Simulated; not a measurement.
# TaN under a change: strain tensor (xx, yy, zz, yz, xz, xy) = (+0.64, +1.80, −0.83, +0.31, −0.43, +1.24) %

Take TaN in the rock salt structure (space group Fm-3m, No. 225; a = 4.416 Å; relaxed with 0.1 eV smearing) as the base. Axes: x, y, z lie along the cube axes.

Now apply this change: the symmetric strain tensor [0.0064 0.0124 -0.0043; 0.0124 0.0180 0.0031; -0.0043 0.0031 -0.0083], atoms relaxed at fixed cell.

Calculations: PBE/PAW, no spin-orbit coupling, earlier PAW set. Γ-centred 23×23×23 mesh, Fermi–Dirac width 0.1 eV.

- Volume per atom = 10.94 Å³ (base 10.77 Å³)
- Space group = P-1 (No. 2) (base Fm-3m (No. 225))
- Shortest interatomic distance = 2.190 Å (base 2.208 Å)
- Energy relative to the base (free energy F) = +10 meV/atom
- Band gap = zero (base zero)
- Stress (xx, yy, zz, yz, xz, xy; compression positive) = (-5.5, -10.9, 2.7, -0.4, 0.6, -1.2) GPa

Cost of the whole job for the changed cell (relaxation, final SCF and bands): very roughly 7 core-minutes.

Whether these cells are dynamically stable was not tested. All final runs are without spin polarisation. This is not the structure that TaN has at room temperature and ambient pressure.
